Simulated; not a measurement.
Base system: ZrO$_{2}$ (space group P4_2/nmc, No. 137; a = 3.584 Å, c = 5.179 Å).

Calculations: Kohn–Sham DFT with the PBEsol functional, run with PAW and 420 eV plane waves, without spin-orbit coupling, earlier PAW set.

Carriers are added at fixed cell with a uniform background, the atoms are then relaxed within it, and spin polarisation is left out; the Fermi–Dirac width is that of 300 K.

One change was made to it. Results:

The gap character becomes indirect, A → Γ (base: indirect, M–Γ (56 % along) → Γ); the gap between the host's bands rises by 0.10 eV to 4.10 eV; the Fermi level relative to the doped band's edge (positive inside the band; to 0.05 eV) is +0.15 eV.

**Question.** What was done to the base?
A) holes 5.0×10^21 cm⁻³
B) electrons 3.0×10^21 cm⁻³
C) electrons 2.0×10^21 cm⁻³

**Answer.** A, holes 5.0×10^21 cm⁻³. For comparison, the Fermi level from band edge in the other runs: electrons 3.0×10^21 cm⁻³ gives +0.45 eV; electrons 2.0×10^21 cm⁻³ gives +0.40 eV.

Carriers are added with a uniform compensating background; total energy and stress of such cells depend on the potential's zero and are not compared; many-body gap narrowing is missing at this level. Stability against distortions was not tested. This is not the structure that ZrO2 has at room temperature and ambient pressure.
